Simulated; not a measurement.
Start of a relaxation of tetragonal BaTiO3 (1 0 0) on zinc-blende GaAs (0 0 1) (film strained to the substrate, faces as cut), prepared with a machine-learned potential:

```
CELL_PARAMETERS angstrom
      4.06279     0.00000    -0.06492
      0.00000     4.06279     0.02367
     -0.43465    -0.18042    27.87132
ATOMIC_POSITIONS crystal
  As 0.91236 0.51993 0.11500
  As 0.99857 0.52765 0.32114
  As 0.47311 0.01997 0.21727
  As 0.01986 0.49777 0.53017
  As 0.50914 0.02064 0.42550
  Ga 0.96608 0.01881 0.16739
  Ga 0.39674 0.50249 0.06557
  Ga 0.99578 0.02831 0.37376
  Ga 0.49162 0.51808 0.26925
  Ga 0.14887 0.99585 0.57803
  Ga 0.50675 0.52275 0.47513
  Ba 0.64074 0.49597 0.65068
  O  0.11641 0.98620 0.64705
  Ba 0.67051 0.50148 0.79706
  Ti 0.16646 0.00864 0.72515
  O  0.62712 0.98573 0.72151
  O  0.15433 0.98641 0.79251
  O  0.13842 0.47675 0.72165
  Ba 0.71671 0.50631 0.94365
  Ti 0.19975 0.01275 0.87270
  O  0.66682 0.98752 0.86900
  O  0.18934 0.99000 0.93845
  O  0.17485 0.48050 0.86879
```

These are PBE (plane waves to 420 eV, PAW) values and carry that method's errors. No spin–orbit coupling; the runs are not spin-polarised. Its k-point mesh 6×6×1, Fermi–Dirac width 0.05 eV.

Held fixed: cell quantities a, b, gamma; free forces relaxed under 0.04 eV/Å.

**Question.** What does it relax into, and how much energy is released?

**Answer.** The energy falls by 0.461 eV, and the end has space group P1.

```
CELL_PARAMETERS angstrom
      4.06233     0.00058    -0.08920
      0.00281     4.05923     0.17163
     -0.61294     0.83874    27.13467
ATOMIC_POSITIONS crystal
  As 0.83784 0.74816 0.10138
  As 0.90151 0.63776 0.31656
  As 0.37003 0.18938 0.21029
  As 0.95984 0.53058 0.53240
  As 0.43573 0.08498 0.42294
  Ga 0.85397 0.21881 0.15654
  Ga 0.32465 0.50920 0.05838
  Ga 0.91916 0.11184 0.36927
  Ga 0.38536 0.66362 0.26307
  Ga 0.20167 0.00929 0.57539
  Ga 0.43560 0.55893 0.47573
  Ba 0.69414 0.47423 0.65395
  O  0.16432 0.96923 0.64619
  Ba 0.73868 0.40941 0.80256
  Ti 0.22704 0.95594 0.72801
  O  0.68697 0.93140 0.72303
  O  0.22080 0.89830 0.79614
  O  0.19752 0.42258 0.72305
  Ba 0.79469 0.33611 0.95362
  Ti 0.27623 0.88409 0.88040
  O  0.74001 0.86024 0.87553
  O  0.26728 0.83240 0.94692
  O  0.24729 0.35408 0.87505
```
